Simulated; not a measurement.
# Rutile FeF2

All values below come from LDA (plane waves, hard PAW).

Run with plane-wave cutoff 1050 eV, 8×8×12 k mesh (along the axes of the cell as run), Fermi–Dirac smearing 0.05 eV, magnetic order afm, spin-polarised with opposed moments.

Cell (relaxed at this level):

```cif
data_F4Fe2
_chemical_formula_sum 'Fe2 F4'
_space_group_name_H-M_alt 'P 1'
_space_group_IT_number 1
_cell_length_a 4.94655
_cell_length_b 4.94655
_cell_length_c 2.68653
_cell_angle_alpha 90.000
_cell_angle_beta 90.000
_cell_angle_gamma 90.000
loop_
_space_group_symop_operation_xyz
  'x, y, z'
loop_
_atom_site_label
_atom_site_type_symbol
_atom_site_fract_x
_atom_site_fract_y
_atom_site_fract_z
_atom_site_occupancy
Fe1 Fe 0.00000 0.00000 0.00000 1
Fe2 Fe 0.50000 0.50000 0.50000 1
F1 F 0.28069 0.28069 0.00000 1
F2 F 0.71931 0.71931 0.00000 1
F3 F 0.21931 0.78069 0.50000 1
F4 F 0.78069 0.21931 0.50000 1
```

```
Item                                                  Result
--------  --------------------------------------------------
band gap  0.10 eV (under three smearing widths, so not firm)
```

Measured, for comparison: band gap 3.4 eV (temperature not stated, not corrected to a static lattice; as tabulated in Kim et al. (2020), doi:10.1038/s41597-020-00723-8). Computed (rounded) less measured: band gap -3.30 eV.

Note: the magnetic order was assumed, not searched for or taken from measurement; the relaxation could not lower the start's symmetry, so the cell can be a saddle point above a distorted one; the volume lies 10 % below that of the published cell.

Static lattice: no zero-point or thermal effects.

Cost on a shared machine: very roughly 50 core-minutes.
